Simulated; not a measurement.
Start of a relaxation of wurtzite GaN, (10-10) cell, strained to SiC -3.0% (held in plane at the lattice of SiC strained by -3 %):

```yaml
crystal:
  lattice:
    - [2.99918, 0.00000, 0.00000]
    - [0.00000, 4.92200, 0.00000]
    - [0.00000, 0.00000, 5.83581]
  atoms:
    - { symbol: Ga, position: [0.00000, 0.00000, 0.00000] }
    - { symbol: N, position: [0.00000, 0.37600, 0.00000] }
    - { symbol: Ga, position: [0.50000, 0.50000, 0.16667] }
    - { symbol: N, position: [0.50000, 0.87600, 0.16667] }
    - { symbol: Ga, position: [0.50000, 0.00000, 0.50000] }
    - { symbol: N, position: [0.50000, 0.37600, 0.50000] }
    - { symbol: Ga, position: [0.00000, 0.50000, 0.66667] }
    - { symbol: N, position: [0.00000, 0.87600, 0.66667] }
```

These are PBE (plane waves to 420 eV, PAW) values and carry that method's errors. Scalar-relativistic, without spin–orbit coupling. Its k-point mesh 10×6×5, Fermi–Dirac width 0.01 eV.

Held fixed: cell quantities a, b, angles; free forces relaxed under 0.01 eV/Å.

Question: What does it relax into, and how much energy is released?

Answer: The energy falls by 0.286 eV, and the end has space group Cmc2_1, which the start had and the run cannot lower.

```yaml
crystal:
  lattice:
    - [2.99918, 0.00000, 0.00000]
    - [0.00000, 4.92200, 0.00000]
    - [0.00000, 0.00000, 5.82699]
  atoms:
    - { symbol: Ga, position: [0.00000, 0.99420, 0.99589] }
    - { symbol: N, position: [0.00000, 0.38180, 0.98936] }
    - { symbol: Ga, position: [0.50000, 0.49420, 0.17077] }
    - { symbol: N, position: [0.50000, 0.88180, 0.17730] }
    - { symbol: Ga, position: [0.50000, 0.99420, 0.49589] }
    - { symbol: N, position: [0.50000, 0.38180, 0.48936] }
    - { symbol: Ga, position: [0.00000, 0.49420, 0.67077] }
    - { symbol: N, position: [0.00000, 0.88180, 0.67730] }
```
